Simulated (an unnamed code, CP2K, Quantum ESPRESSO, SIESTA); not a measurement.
One structure in several programs: CsCaH₃ (P1, 5 atoms in the cell)

Self-consistent single point, at a second geometry (atoms moved at random). First geometry:

```yaml
crystal:
  lattice:
    - [4.62119, 0.00000, 0.00000]
    - [0.00000, 4.62119, 0.00000]
    - [0.00000, 0.00000, 4.62119]
  atoms:
    - { symbol: Cs, position: [0.00000, 0.00000, 0.00000] }
    - { symbol: Ca, position: [0.50000, 0.50000, 0.50000] }
    - { symbol: H, position: [0.50000, 0.00000, 0.50000] }
    - { symbol: H, position: [0.00000, 0.50000, 0.50000] }
    - { symbol: H, position: [0.50000, 0.50000, 0.00000] }
```

Second geometry:
```yaml
crystal:
  lattice:
    - [4.62119, 0.00000, 0.00000]
    - [0.00000, 4.62119, 0.00000]
    - [0.00000, 0.00000, 4.62119]
  atoms:
    - { symbol: Cs, position: [0.99625, 0.98184, 0.99741] }
    - { symbol: Ca, position: [0.50682, 0.50318, 0.49919] }
    - { symbol: H, position: [0.50080, 0.00599, 0.50391] }
    - { symbol: H, position: [0.99610, 0.50201, 0.49841] }
    - { symbol: H, position: [0.50001, 0.50699, 0.00108] }
```

Shared settings, as the unnamed code writes them: kpoints.mp_grid.grid = 6 6 6; scf.occupations.method = fermi_dirac; scf.occupations.width = 0.0007 Ry. Potentials and cutoffs stand in the table.

| code | model | ΔF from the first geometry (meV/atom) | pressure (GPa) | largest force (eV/Å) | gap on the mesh (eV) | cutoff |
|---|---|---|---|---|---|---|
| Quantum ESPRESSO | PBEsol, PseudoDojo standard norm-conserving (PBESOL) pseudopotentials | 2.5 | -1.18 | 0.200 | 2.952 | 75 Ry |
| unnamed code | PBEsol, default PAW files made with PBE | 2.5 | -1.20 | 0.200 | 2.951 | 30.9 Ry |
| CP2K | PBEsol, GPW, DZVP-MOLOPT-SR-GTH basis, GTH-PBE potentials (GTH_POTENTIALS) | 2.5 | -1.80 | 0.170 | 2.808 | grid 500 Ry |
| SIESTA | GGA PBEsol, numerical atomic orbitals DZP, PseudoDojo PBEsol standard norm-conserving potentials (rewritten from UPF to PSML) | 3.9 | 1.69 | 0.304 | 4.385 | grid 400 Ry |

Size of the force on each atom (eV/Å): Sizes of forces hide their directions.

```tsv
code	Cs1	Ca2	H3	H4	H5
Quantum ESPRESSO	0.151	0.200	0.072	0.135	0.035
unnamed code	0.152	0.200	0.072	0.136	0.035
CP2K	0.165	0.170	0.067	0.102	0.038
SIESTA	0.231	0.304	0.109	0.229	0.055
```

Gaps are read on the mesh.

The spread over the programs that give each value: ΔF from the first geometry within 1.4 meV/atom; pressure within 3.49 GPa; largest force within 0.134 eV/Å; gap on the mesh within 1.577 eV.

CP2K and SIESTA use small atom-centred bases, whose incompleteness enters pressures, forces and empty levels differently from a plane-wave cutoff. The unnamed code's pressure is given at a fixed set of plane waves, as the other plane-wave codes print theirs; with its correction for the finite basis it is -1.15 GPa. In the pressure, SIESTA (by 2.88) lies more than 1 GPa from the median of the plane-wave programs. In the gap, CP2K (by 0.143) and SIESTA (by 1.433) lie more than 0.12 eV from the median of the plane-wave programs. In the force vectors, SIESTA (by 0.104) lies more than 0.08 eV/Å from the median of the plane-wave programs.

The starting cell comes from a database of computed structures (which also holds hypothetical and non-ambient phases and stackings), without a prior relaxation at this level. For this run, on top of that: atoms moved at random.

Left out of this page: ABINIT (with a known weakness of the program).

Keys are those of the unnamed code.
